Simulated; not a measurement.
We look at the energy of configuration A over configuration B. The value is E(A) − E(B).

Cell A: a slab of SiO2 (quartz, P3₂21) cut along (0001), 69 atoms, hexagonal cell of 9.84 Å (83.8 Å²), symmetry P1 within 0.02 Å, 12.5 Å thick under 17 Å of vacuum, in-plane vectors held at the crystal's; planes from bottom to top: H8O8 | Si4 | O4 × 2 | Si4 | O8 | Si4 | O4 × 2 | Si4F4 | ClF3 | Cl | F | SiCl | Cl, its two faces unlike (dipole correction applied); added, foreign or displaced atoms, above the top plane and within the planes: four times F bound to 1 Si at 1.59 Å; three times F bound to 1 Si at 1.58 Å; five times H bound to 1 O at 0.99 Å; three times H bound to 1 O at 0.98 Å; Cl bound to 1 Si at 2.01 Å; SiCl3F with no bond to the solid, its shortest Cl···Si distance to the slab 3.92 Å (surface F atoms lie nearer); spin state with PBE: run without spin, k-point mesh 3×3×1.
```yaml
crystal:
  lattice:
    - [9.83509, 0.00000, 0.00000]
    - [-4.91754, 8.51744, 0.00000]
    - [0.00000, 0.00000, 29.19906]
  atoms:
    - { symbol: Si, position: [0.98994, 0.23117, 0.34259] }
    - { symbol: Si, position: [0.23549, 0.99062, 0.40587] }
    - { symbol: Si, position: [0.00815, 0.22275, 0.52913] }
    - { symbol: Si, position: [0.28230, 0.26639, 0.46767] }
    - { symbol: Si, position: [0.99020, 0.73324, 0.34304] }
    - { symbol: Si, position: [0.23210, 0.48785, 0.40574] }
    - { symbol: Si, position: [0.01224, 0.73004, 0.52845] }
    - { symbol: Si, position: [0.27933, 0.76215, 0.46718] }
    - { symbol: Si, position: [0.49020, 0.23351, 0.34323] }
    - { symbol: Si, position: [0.73330, 0.98884, 0.40522] }
    - { symbol: Si, position: [0.51029, 0.22690, 0.52871] }
    - { symbol: Si, position: [0.78072, 0.26253, 0.46759] }
    - { symbol: Si, position: [0.48960, 0.73000, 0.34291] }
    - { symbol: Si, position: [0.73694, 0.48998, 0.40580] }
    - { symbol: Si, position: [0.51348, 0.72908, 0.52766] }
    - { symbol: Si, position: [0.78552, 0.76802, 0.46664] }
    - { symbol: O, position: [0.09754, 0.16985, 0.31726] }
    - { symbol: O, position: [0.83648, 0.06788, 0.35923] }
    - { symbol: O, position: [0.94015, 0.33119, 0.30819] }
    - { symbol: O, position: [0.06948, 0.33808, 0.38834] }
    - { symbol: O, position: [0.07145, 0.84521, 0.38739] }
    - { symbol: O, position: [0.20759, 0.12117, 0.43132] }
    - { symbol: O, position: [0.34447, 0.06712, 0.36061] }
    - { symbol: O, position: [0.31474, 0.92364, 0.44166] }
    - { symbol: O, position: [0.94616, 0.28923, 0.48791] }
    - { symbol: F, position: [0.87862, 0.04594, 0.54024] }
    - { symbol: O, position: [0.16324, 0.22305, 0.51075] }
    - { symbol: O, position: [0.44835, 0.29425, 0.48799] }
    - { symbol: O, position: [0.31712, 0.42699, 0.44170] }
    - { symbol: O, position: [0.11058, 0.69052, 0.31563] }
    - { symbol: O, position: [0.84538, 0.56618, 0.36042] }
    - { symbol: O, position: [0.92064, 0.81987, 0.30994] }
    - { symbol: O, position: [0.20048, 0.61653, 0.43112] }
    - { symbol: O, position: [0.33765, 0.56636, 0.36011] }
    - { symbol: O, position: [0.95145, 0.79601, 0.48708] }
    - { symbol: F, position: [0.87799, 0.56009, 0.54342] }
    - { symbol: F, position: [0.05521, 0.83913, 0.57200] }
    - { symbol: O, position: [0.16220, 0.72021, 0.51077] }
    - { symbol: O, position: [0.44565, 0.78877, 0.48658] }
    - { symbol: O, position: [0.42147, 0.32106, 0.31023] }
    - { symbol: O, position: [0.57228, 0.34472, 0.38767] }
    - { symbol: O, position: [0.61015, 0.19037, 0.31575] }
    - { symbol: O, position: [0.70271, 0.11664, 0.43155] }
    - { symbol: O, position: [0.57005, 0.83887, 0.38827] }
    - { symbol: O, position: [0.82070, 0.92770, 0.44015] }
    - { symbol: O, position: [0.66206, 0.22118, 0.51071] }
    - { symbol: F, position: [0.37826, 0.05480, 0.54271] }
    - { symbol: F, position: [0.55115, 0.33267, 0.57292] }
    - { symbol: O, position: [0.81662, 0.42366, 0.44168] }
    - { symbol: O, position: [0.59722, 0.66870, 0.31754] }
    - { symbol: O, position: [0.43847, 0.82844, 0.30837] }
    - { symbol: O, position: [0.70931, 0.62105, 0.43097] }
    - { symbol: O, position: [0.66640, 0.72600, 0.50959] }
    - { symbol: F, position: [0.55358, 0.84131, 0.57042] }
    - { symbol: F, position: [0.38690, 0.55732, 0.54343] }
    - { symbol: H, position: [0.21179, 0.23644, 0.31232] }
    - { symbol: H, position: [0.82653, 0.29396, 0.30764] }
    - { symbol: H, position: [0.06501, 0.57720, 0.31019] }
    - { symbol: H, position: [0.98018, 0.93547, 0.30982] }
    - { symbol: H, position: [0.48132, 0.43672, 0.31020] }
    - { symbol: H, position: [0.56482, 0.07716, 0.31029] }
    - { symbol: H, position: [0.71128, 0.73543, 0.31233] }
    - { symbol: H, position: [0.32483, 0.79138, 0.30792] }
    - { symbol: Cl, position: [0.04842, 0.34754, 0.58726] }
    - { symbol: F, position: [0.39232, 0.60833, 0.65141] }
    - { symbol: Si, position: [0.55878, 0.69166, 0.67615] }
    - { symbol: Cl, position: [0.62591, 0.92058, 0.68636] }
    - { symbol: Cl, position: [0.71480, 0.67033, 0.63573] }
    - { symbol: Cl, position: [0.53491, 0.58141, 0.73686] }
```

Cell B: a slab of SiO2 (quartz, P3₂21) cut along (0001), 69 atoms, hexagonal cell of 9.84 Å (83.8 Å²), symmetry P1 within 0.02 Å, 12.6 Å thick under 16 Å of vacuum, in-plane vectors held at the crystal's; planes from bottom to top: H8O8 | Si4 | O4 × 2 | Si4 | O8 | Si4 | O4 × 2 | Si4F4 | F4 | Cl2 | SiCl | Cl, its two faces unlike (dipole correction applied); added, foreign or displaced atoms, above the top plane and within the planes: four times F bound to 1 Si at 1.59 Å; four times F bound to 1 Si at 1.58 Å; five times H bound to 1 O at 0.99 Å; three times H bound to 1 O at 0.98 Å; SiCl4 with no bond to the solid, its shortest Cl···Si distance to the slab 3.92 Å (surface F atoms lie nearer); spin state with PBE: run without spin, k-point mesh 3×3×1.
```xyz
69
Lattice="9.8351 0.0000 0.0000 -4.9175 8.5174 0.0000 0.0000 0.0000 28.6558" Properties=species:S:1:pos:R:3 pbc="T T T"
Si    -1.1402     2.0102     9.9897
Si     2.4635    -0.0386    11.8100
Si    -0.9124     1.9686    15.4000
Si     1.5666     2.3101    13.6098
Si    -3.6068     6.2826     9.9851
Si    -0.0264     4.2053    11.8245
Si    -3.3859     6.2561    15.4093
Si    -0.9063     6.5490    13.6265
Si     3.7696     2.0282     9.9825
Si     7.3524    -0.0538    11.8168
Si     3.9904     1.9937    15.4164
Si     6.4647     2.2765    13.6253
Si     1.3160     6.2625     9.9856
Si     4.9240     4.2152    11.8153
Si     1.5466     6.2282    15.3900
Si     4.0262     6.5690    13.6034
O      0.2222     1.4857     9.2567
O      7.9949     0.6180    10.4816
O      7.7170     2.8552     8.9768
O     -0.8930     2.9294    11.3223
O     -3.3560     7.2412    11.2759
O      1.5475     1.0803    12.5416
O      3.1641     0.6058    10.4870
O     -1.3499     7.9155    12.8633
O      7.9637     2.5016    14.2088
F      8.4933     0.5092    15.8513
O      0.6029     1.9238    14.8575
F     -1.0318     2.9082    16.6624
O      3.0582     2.5486    14.2116
O      1.1204     3.6823    12.8596
O     -2.2142     5.9230     9.1810
O      5.6312     4.8589    10.4957
O      5.1131     7.0187     9.0224
O     -0.9595     5.2976    12.5847
O      0.6112     4.8764    10.4867
O      5.5202     6.8051    14.1993
F      5.9984     4.7971    15.8406
F     -3.5250     7.1894    16.6749
O     -1.8605     6.2067    14.8953
O      0.5923     6.7896    14.2064
O      2.6606     2.7715     9.0198
O      4.0229     2.9778    11.2800
O      5.1640     1.6667     9.1819
O      6.4127     1.0379    12.5688
O      1.5746     7.1848    11.3127
O      3.5779     7.9430    12.8575
O      5.5106     1.9187    14.8904
F      3.5254     0.5423    15.8582
F      3.8771     2.9304    16.6821
O      6.0219     3.6515    12.8762
O      2.6746     5.7323     9.2482
O      0.3373     7.1070     8.9737
O      4.0049     5.3378    12.5373
O      3.0642     6.1854    14.8527
F      1.4369     7.1417    16.6715
F      1.1036     4.7598    15.7942
H      1.0144     2.0541     9.0983
H      6.7816     2.5412     8.9581
H     -2.0992     4.9582     9.0249
H      5.1287     8.0033     9.0240
H      2.6780     3.7569     9.0207
H      5.2763     0.7021     9.0236
H      3.4697     6.2987     9.0962
H     -0.5986     6.7942     8.9565
Cl     1.6180     3.9933    18.9797
Si    -0.1602     4.5305    19.8104
Cl    -1.3093     2.8742    20.0877
Cl     0.1817     5.4299    21.6046
Cl    -1.1281     5.8452    18.5896
```

Plane-wave PAW calculations with the program, its default PAW set, cutoff 420 eV, 500 eV for r2SCAN. The structures are at rest with PBE+D3(BJ), within the held lattices; other levels are single points on them. HSE06 runs on coarser k-point meshes, mended by the PBE difference between the two meshes. Neutral cells; Fermi-Dirac smearing of at most 0.05 eV in the solids, energies taken to zero width. The lattices are those relaxed with PBE+D3(BJ), so at other levels the solids can be strained, which adds to the spread. Larger cells are relaxed on a coarser mesh till forces fall under 0.03 eV/Å, which some starts already meet. A dispersion term (D3(BJ), or D4 for r2SCAN) was computed beside these levels and is taken off wherever the name lacks it. The PAW files were made for PBE and serve at the other functionals too. Space groups of crystals are read within 0.01 Å. No zero-point or thermal terms. No structure search was made; lower ones may exist. Values are for these cell sizes.

Give the value at the level PBE+D3(BJ).

0.03 eV for A less B, too close to call.

How does the value move with the functional?


```json
[
 {"Method": "PBE", "value (eV)": "0.06", "less PBE+D3(BJ)": "0.03"},
 {"Method": "r2SCAN", "value (eV)": "0.04", "less PBE+D3(BJ)": "0.01"},
 {"Method": "r2SCAN+D4", "value (eV)": "0.02", "less PBE+D3(BJ)": "-0.01"},
 {"Method": "HSE06", "value (eV)": "0.07", "less PBE+D3(BJ)": "0.04"}
]
```

The levels shown span only 0.05 eV, too little to tell them apart.
